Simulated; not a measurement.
A computed series for BaTiO3: response to strain

Start from BaTiO$_{3}$ (space group Amm2, No. 38; a = 3.9709 Å, b = 5.7840 Å, c = 5.8357 Å). Axes: x, y, z lie along a, b, c of the conventional cell.

Strains are applied to the cell and any free atomic positions relax; under biaxial strain the out-of-plane vector relaxes too.

All numbers come from PBE/PAW, no spin-orbit coupling, earlier PAW set.

Candidates:
(a) biaxial strain +0.65 %, plane normal [001], relaxed out of plane
(b) uniaxial strain ε_zz = +0.68 %
(c) uniaxial strain ε_xx = −2.56 %
(d) isotropic strain +3.85 %

Notes on the quantities. energy relative to the base: free energy F.

Q: Order them by energy relative to the base, highest first.

A: (d) isotropic strain +3.85 % (+50 meV/atom), (c) uniaxial strain ε_xx = −2.56 % (+7.6 meV/atom), (a) biaxial strain +0.65 %, plane normal [001], relaxed out of plane (+1.0 meV/atom), (b) uniaxial strain ε_zz = +0.68 % (+0.3 meV/atom)

Stability against distortions was not tested. The final runs are not spin-polarised. This is not the structure that BaTiO3 has at room temperature and ambient pressure.
